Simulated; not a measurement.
Output of a run (abridged):

```
WARN basis.ecutwfc = 420 eV, the default
WARN dft: RAYON_NUM_THREADS=1 ignored (pool sized by the plan → 1); use --threads N
Pseudopotentials: kind: paw
Pseudopotential: C, paw, valence charge 4
Pseudopotential: Ta, paw, valence charge 13
Crystal: 8 atoms, lattice volume = 197.745 Å³
Basis set: ecut = 420 eV, 3877 PW (Γ), exchange–correlation on 48×60×288 points (8 copies of the dense FFT grid, shifted against one another)
Bands: 42, of which v1, the nominal top of the filled ones, is band 34 counted from 1 (33 counted from 0)
Symmetry: 8 space group operations
k-points: 21 of 100
PAW frozen core: C, regenerated for the run's functional, and the local potential with it
PAW frozen core: Ta, regenerated for the run's functional, and the local potential with it
Initial density: superposition of atomic densities (neutral atoms: chi_scale 0, normalization atom), corrected by the library's trained network
Initial wavefunctions: pseudopotential atomic-orbital guess
Eigensolver: davidson
Functional: x = pbesol(κ = 0.804, μ = 0.12345679012345678), c = pbesol(β = 0.046)
SCF iter   1: F=—  HF=-40215.448068 eV  |F-HF|=—  |Δ(HF+E_count)|=         —  Δρ=8.98e-3  dr2=3.49e-1  ethr=1.77e-3  p=-0.000 e·Å  D=-9.13e-6 V/Å  ΔV_dip=0.00 eV  dr2_dipole=1.60e-7  V_vac-E_F(+/−)=3.85/3.84 eV  ⟨swp⟩=8.3  Hψ=4440  notcnv=0  defer=8
all-band conjugate gradients solve this SCF's bands
efield: sawtooth ramp at fractional position 0.9500 (placed from the atoms, in the widest stretch of the axis that holds none …
preconditioner: auto → LDOS
SCF iter   2: F=—  HF=-40215.416435 eV  |F-HF|=—  |Δ(HF+E_count)|=   3.16e-2  S|Δr|=    0.00e0  Δρ=6.47e-3  dr2=1.17e-1  ethr=5.13e-4  p=-0.000 e·Å  D=-3.53e-6 V/Å  ΔV_dip=0.00 eV  dr2_dipole=6.04e-7  V_vac-E_F(+/−)=3.75/3.75 eV  ⟨swp⟩=2.3  Hψ=1555  [...]
SCF iter   3: F=—  HF=-40215.397423 eV  |F-HF|=—  |Δ(HF+E_count)|=   1.90e-2  S|Δr|=    0.00e0  Δρ=1.77e-3  dr2=8.94e-3  ethr=1.73e-4  p=0.000 e·Å  D=1.48e-5 V/Å  ΔV_dip=-0.00 eV  dr2_dipole=1.08e-7  V_vac-E_F(+/−)=3.63/3.63 eV  ⟨swp⟩=2.0  Hψ=1321  [...]
SCF iter   4: F=—  HF=-40215.395852 eV  |F-HF|=—  |Δ(HF+E_count)|=   1.57e-3  S|Δr|=    0.00e0  Δρ=7.74e-4  dr2=3.07e-3  ethr=1.31e-5  p=-0.000 e·Å  D=-2.25e-5 V/Å  ΔV_dip=0.00 eV  dr2_dipole=3.86e-8  V_vac-E_F(+/−)=3.56/3.56 eV  ⟨swp⟩=3.0  Hψ=1563  [...]
SCF iter   5: F=—  HF=-40215.395502 eV  |F-HF|=—  |Δ(HF+E_count)|=   3.50e-4  S|Δr|=    0.00e0  Δρ=1.83e-4  dr2=1.19e-4  ethr=4.51e-6  p=-0.000 e·Å  D=-1.41e-5 V/Å  ΔV_dip=0.00 eV  dr2_dipole=1.21e-8  V_vac-E_F(+/−)=3.53/3.53 eV  ⟨swp⟩=2.0  Hψ=1165  [...]
SCF iter   6: F=—  HF=-40215.395508 eV  |F-HF|=—  |Δ(HF+E_count)|=   5.61e-6  S|Δr|=    0.00e0  Δρ=4.00e-5  dr2=6.74e-6  ethr=1.74e-7  p=0.000 e·Å  D=1.14e-6 V/Å  ΔV_dip=-0.00 eV  dr2_dipole=2.43e-10  V_vac-E_F(+/−)=3.52/3.52 eV  ⟨swp⟩=2.2  Hψ=1232  [...]
SCF iter   7: F=—  HF=-40215.395667 eV  |F-HF|=—  |Δ(HF+E_count)|=   1.59e-4  S|Δr|=    0.00e0  Δρ=1.54e-5  dr2=4.82e-7  ethr=9.91e-9  p=-0.000 e·Å  D=-6.04e-6 V/Å  ΔV_dip=0.00 eV  dr2_dipole=2.84e-10  V_vac-E_F(+/−)=3.52/3.52 eV  ⟨swp⟩=3.1  Hψ=1589 [...]
SCF iter   8: F=-40215.395667 eV  HF=-40215.395667 eV  |F-HF|=3.20e-8  |Δ(HF+E_count)|=  4.87e-10  S|Δr|=    0.00e0  Δρ=3.91e-6  dr2=5.07e-8  ethr=1.47e-10  p=-0.000 e·Å  D=-4.33e-6 V/Å  ΔV_dip=0.00 eV  dr2_dipole=2.78e-12  V_vac-E_F(+/−)=3.52/3.52 [...]
WARN: efield: at this solve's end the planar-averaged density reaches 1.78e-5 e/Å³ inside the ramp window [0.9017, 0.0983] (bound 1e-5 e/Å³) …
SCF 1 converged in 8 iterations: F = -40215.395667 eV  dr2 = 5.07e-8
SCF converged after 8 iterations
Stability not checked (fill_not_monotonic)
Free energy (F): -40215.395667 eV
Harris-Foulkes:  -40215.395667 eV  (|F-HF|=3.20e-8)
Internal energy: -40215.395701 eV  (E = F + TS)
E sigma→0 (E₀):  -40215.395676 eV
Entropy (-TS):   0.000034 eV (0.004 meV/atom)
Fermi energy:    6.923059 eV
Dipole field:    D = -0.000007 V/Å  (p = -0.000007 e·Å, saw-weighted, corrected)
Work function:   Φ+ = 3.5207 eV   Φ− = 3.5207 eV
Levels:          The Fermi level and band energies are counted from a zero that moves with the ramp; work functions are not
Vacuum region:   at the solve's end the planar-averaged density reaches 1.78e-5 e/Å³ inside the ramp window [0.9017, 0.0983] (bound 1e-5 e/Å³)
--- Per-component energies (eV) ---
  E_band       = -1130.733152
  E_kinetic    = 1824.314254
  E_local      = -52354.205247  (includes V_loc(G=0)·N_el)
  E_nonlocal   = 176.377206
  E_hartree    = 25384.558987
  E_xc         = -1062.322890
  E_vxc        = -1057.096147  (∫ρ·V_xc dr)
  E_paw        = -33471.969212  (= ΣΔE_a)
  E_vpaw       = -489.227721  (= ΣTr[D̂ρ^β])
  E_aug_tail   = 0.000581  (compensation charges beyond the density's cutoff)
  E_efield     = 0.000000  (sawtooth field / dipole correction)
  E_vefield    = -0.000000  (∫n·V_field dr)
  E_ewald      = 19286.911633
  E_core_change = 0.938988  (= ΣΔE_core)
  E_smearing   = 0.000034  (= −TS)
  E_closure    = -0.000000  (closes the sum)
  Σ components = -40215.395667   (vs F -40215.395667, Δ=0.00e0)
--- Forces (eV/Å), atoms counted from 1 ---
  atom   1  C     -0.00000000     0.00000000    -1.18400837
  atom   2  C     -0.00000000    -0.00000000    -1.07016060
  atom   3  C      0.00000000     0.00000000     1.07087897
  atom   4  C      0.00000000    -0.00000000     1.18333928
  atom   5  Ta     0.00000000    -0.00000000     0.11517750
  atom   6  Ta     0.00000000     0.00000000     2.34710417
  atom   7  Ta    -0.00000000    -0.00000000    -2.34789701
  atom   8  Ta    -0.00000000     0.00000000    -0.11442647
  max |Σ_I F_I| component: 7.46e-6 eV/Å
--- Band table (eV; the first three rows and the last of 21) ---
  k-point 0: bands = ["-61.6047", "-61.5992", "-61.5655", "-61.5354", "-28.5527", "-28.4133", "-28.1868", "-28.0903", "-28.0903", "-27.9899", "-27.9899", "-27.9622", "-27.8892", "-27.8892", "-27.8554", "-27.8554", "-7.5893", "-6.4820", "-5.6879", [...]
  k-point 1: bands = ["-61.6018", "-61.5969", "-61.5636", "-61.5347", "-28.5383", "-28.4199", "-28.2207", "-28.1205", "-28.0794", "-28.0075", "-28.0009", "-27.9826", "-27.9033", "-27.8955", "-27.8851", "-27.8541", "-7.3914", "-6.2939", "-5.5183", [...]
  k-point 2: bands = ["-61.5941", "-61.5908", "-61.5586", "-61.5332", "-28.5017", "-28.4543", "-28.3176", "-28.1883", "-28.1125", "-28.0496", "-28.0404", "-28.0029", "-27.9635", "-27.9180", "-27.8746", "-27.8517", "-6.8296", "-5.7614", "-5.0460", [...]
  k-point 20: bands = ["-61.5540", "-61.5540", "-61.5172", "-61.5171", "-28.5427", "-28.5427", "-28.3977", "-28.3977", "-28.2531", "-28.2531", "-28.2323", "-28.2323", "-28.1871", "-28.1871", "-28.1495", "-28.1494", "-5.6045", "-5.6044", "-4.7196", [...]
```

The structure:

```
CELL_PARAMETERS angstrom
      3.09066     0.00000     0.00000
     -3.09066     3.09066     0.00000
      0.00000     0.00000    20.70160
ATOMIC_POSITIONS crystal
  C  0.00000 0.00000 0.33814
  C  0.00000 0.50000 0.44604
  C  0.00000 0.00000 0.55395
  C  0.00000 0.50000 0.66186
  Ta 0.00000 0.00000 0.44604
  Ta 0.00000 0.50000 0.33814
  Ta 0.00000 0.00000 0.66186
  Ta 0.00000 0.50000 0.55395
```

Question: Reconstruct the input of this run.

Answer: Other spellings and defaults could give the same log, and not every line can be read from it. The input that was run (DFT, PBEsol, plane waves, default PAW files made with PBE):

Input:
```yaml
# TaC
crystal:
  lattice:
    - [3.090657, 0.000000, 0.000000]
    - [-3.090657, 3.090657, 0.000000]
    - [0.000000, 0.000000, 20.701600]
  atoms:
    - { symbol: C, position: [0.000000, 0.000000, 0.338138] }
    - { symbol: C, position: [1.000000, 0.500000, 0.446043] }
    - { symbol: C, position: [0.000000, 0.000000, 0.553952] }
    - { symbol: C, position: [1.000000, 0.500000, 0.661862] }
    - { symbol: Ta, position: [0.000000, 0.000000, 0.446043] }
    - { symbol: Ta, position: [1.000000, 0.500000, 0.338138] }
    - { symbol: Ta, position: [0.000000, 0.000000, 0.661862] }
    - { symbol: Ta, position: [1.000000, 0.500000, 0.553952] }
kpoints:
  mp_grid: { grid: [10, 10, 1] }
hamiltonian:
  xc: pbesol
  pseudopotentials: { kind: paw }
efield:
  axis: 3
  dipole_correction: true
scf:
  occupations: { method: methfessel_paxton, width: 0.05 }
output:
  forces: true
  eigenvalues: true
```

The starting cell comes from a database of computed structures (which also holds hypothetical and non-ambient phases and stackings), without a prior relaxation at this level. The slab is cut from that crystal, and its faces are unrelaxed. Its lattice was rescaled in the plane by a random factor within 2.5 % of one. Spin-orbit coupling is off. Spin polarisation is off. Forces in this geometry exceed 1 eV/Å.

The program is an electronic-structure code.
